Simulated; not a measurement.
# BN under a change: tensor shear ε_xz = +0.67 %

Start from BN (space group P6_3/mmc, No. 194; a = 2.506 Å, c = 6.615 Å; layered, stacked along the Cartesian z axis). Axes: x lies along a and z along c of the hexagonal cell.

One thing is altered: a pure shear with ε_xz = ε_zx = 0.0067, atoms relaxed at fixed cell.

All numbers come from Kohn–Sham DFT with the PBE-D3(BJ) functional, run with PAW and 420 eV plane waves, no spin-orbit coupling. k-mesh 15×15×5 (Γ-centred); smearing 0.05 eV (Fermi–Dirac).

- Space group: C2/c (No. 15) (base P6_3/mmc (No. 194))
- Energy relative to the base (free energy F): 0.0 meV/atom
- Band gap: 4.24 eV (base 4.24 eV)
- Gap character: indirect, k = (0.267, 1/3, 0) in the run's primitive reciprocal basis → V₂
- Smallest direct gap: 4.61 eV (base 4.64 eV)
- Valley order (the lowest conduction-band minima on the path, energy above the VBM, named in the base's zone): M (1/2, 1/2, 0) 4.24 eV; M (0, 1/2, 0) 4.24 eV; L (1/2, 1/2, 1/2) 4.65 eV; Γ 5.25 eV
- Stress (xx, yy, zz, yz, xz, xy; compression positive): (-0.03, -0.01, 0.00, 0.00, -0.06, 0.00) GPa

The cells carry an imposed strain or load. No phonon test of stability was made. Labels are those of the standard path for the cell's own space group.
